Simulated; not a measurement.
A Mo vacancy (middle of the slab) in a 3x3 cell of the 1x1 (110) surface of bcc Mo

The numbers are results of PBE (plane waves to 420 eV, PAW), not measurements.

Model: 35-atom slab, 6.5 Å thick at the start (thin: gaps and levels are the slab's own), 4x4x1 mesh, Fermi-Dirac 0.1 eV, dipole correction, 9 atoms held, the rest relaxed; held to the start's symmetry, so lower structures may exist; no spin, no spin-orbit, no U.

| Property | Value |
|---|---|
| formation energy against bcc Mo | 2.55 eV |
| work function of the top face | 4.53 eV |
| change of the work function | -0.055 eV |
| change of the step from the bottom to the top vacuum level, against the clean slab | -0.093 eV |
| energy released by relaxation | 0.085 eV |
| largest move of a host atom | 0.08 Å |
